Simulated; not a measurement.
The parent structure is MgTe in the wurtzite structure (space group P6_3mc, No. 186).

```
CELL_PARAMETERS angstrom
      4.60888     0.00000     0.00000
     -2.30444     3.99141     0.00000
      0.00000     0.00000     7.50008
ATOMIC_POSITIONS crystal
  Mg 0.33333 0.66667 0.99978
  Mg 0.66667 0.33333 0.49978
  Te 0.33333 0.66667 0.37622
  Te 0.66667 0.33333 0.87622
```

Cartesian axes are those of the cell as printed.

Level of theory: PBE (PAW; 420 eV plane waves; spin-orbit coupling left out).

Before the change:

The shortest interatomic distance is 2.818 Å and the pressure is -0.01 GPa.

Perturbation: tensor shear ε_xz = +2.00 % (engineering shear γ = 0.0400), atoms relaxed at fixed cell.

**Question.** What does the calculation give for the shortest interatomic distance, energy relative to the base, largest internal atomic displacement and pressure after the change?

**Answer.** The shortest interatomic distance decreases by 0.006 Å to 2.812 Å; the energy goes up by 1.8 meV/atom; the largest internal atomic displacement comes out as 0.015 Å; the pressure (mean of the normal stresses, compression positive) is nearly the same (-0.01 GPa against -0.02 GPa).

The cells carry an imposed strain or load. Whether these cells are dynamically stable was not tested.
